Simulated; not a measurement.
Take RuP$_{2}$ (space group Pnnm, No. 58; a = 5.103 Å, b = 5.869 Å, c = 2.862 Å) as the base.

One thing is altered: cell and atoms relaxed at a pressure of 5 GPa.

Levels (PAW): PBEsol (420 eV, no SOC); PBEsol+SOC (420 eV, noncollinear with spin-orbit coupling).

The geometry is relaxed with PBEsol.

| Property | Result |
|---|---|
| PBEsol pressure | 5.00 GPa |
| PBEsol smallest direct gap | 1.09 eV |
| PBEsol lowest conduction level above the VBM at special points | Z 1.17 eV; T 1.36 eV; R 1.61 eV; Γ 1.69 eV |
| PBEsol electron mass | 0.38 mₑ along a, 1.4 mₑ along b, 0.63 mₑ along c (off the special points) |

**Question.** Predict the pressure, smallest direct gap, lowest conduction level above the VBM at special points and electron mass from PBEsol+SOC.

**Answer.** The pressure hardly moves (5.00 GPa against 5.02 GPa); the smallest direct gap hardly moves (1.09 eV against 1.08 eV); the lowest conduction level above the VBM at special points goes from Z 1.17 eV; T 1.36 eV; R 1.61 eV; Γ 1.69 eV to Z 1.15 eV; T 1.33 eV; R 1.59 eV; Γ 1.67 eV; the electron mass goes from 0.38 mₑ along a, 1.4 mₑ along b, 0.63 mₑ along c (off the special points) to 0.38 mₑ along a, 1.5 mₑ along b, 0.64 mₑ along c (off the special points).

Single points use the geometry relaxed with PBEsol. Differences between runs with and without spin-orbit coupling are approximate. Load acts through the strain it causes; cell and atoms are relaxed under it. Masses are band curvatures over ±0.01 Å⁻¹ around the edge. No phonon test of stability was made. No other phases were tried under pressure.
